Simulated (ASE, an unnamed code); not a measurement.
CdGeAs2, cell Cd16Ge16As32, first heated far above this temperature, then brought to it, at a temperature that wasn't checked against the liquidus, so perhaps supercooled [in the CHGNet run: it was liquid; mean temperature 1047 K (target 1020 K); density 4.74 g/cm³, volume +18 % from the start crystal's], 1020 K. 6 frames were taken from MD with the machine-learned potential CHGNet 0.3.0 (ASE) and computed both with PBE run with the unnamed code and with the machine-learned potential CHGNet 0.3.0.

* **plane-wave cutoff**: 420 eV
* **k-points**: one point, (1/4, 1/4, 1/4)
* **Fermi-Dirac width**: 0.088 eV
* **spin**: not polarised; no spin-orbit coupling

The cell was prepared with CHGNet: melt: 800 steps of 3.0 fs, 1598 K, NVT (Langevin); cool: 300 steps of 3.0 fs, 1598 to 1081 K, NVT (Langevin); cool: 400 steps of 3.0 fs, 1081 to 1020 K, Langevin with a Berendsen-type barostat every 10 steps; settle: 800 steps of 3.0 fs, 1020 K, Langevin with a Berendsen-type barostat every 10 steps; hold: 300 steps, 1020 K, NVT (Langevin) at the mean cell. Atoms moved only 3.7 Å² (mean square) in the hot stage, so mixing may be incomplete. On the run's last frame a denser k-mesh moved the forces by 0.061 eV/Å rms, the static pressure by -0.02 GPa and the free energy by -3 meV/atom, which is about how far such values are converged.

Task: Is the potential accurate for this state? Give its errors.

Result: 
```yaml
rms force component in DFT: 0.66 eV/Å
rms force difference, CHGNet less DFT: 0.319 eV/Å
relative_force_difference: 48 %
slope of CHGNet against DFT forces: 0.74
rms_difference_of_relative_energies: 12.7 meV/atom
spread of DFT energies over the frames: 15.8 meV/atom
static pressure, CHGNet less DFT: -0.79 GPa
force_difference_by_element: As 0.325, Cd 0.314, Ge 0.312 eV/Å
```
Forces are off by 48 % of their rms size. The potential was trained on another code's PBE and PBE+U relaxation paths of database crystals (MPtrj), so part of the difference is that of settings: a denser k-mesh moves the DFT forces of one frame by 0.061 eV/Å rms and its pressure by -0.02 GPa.
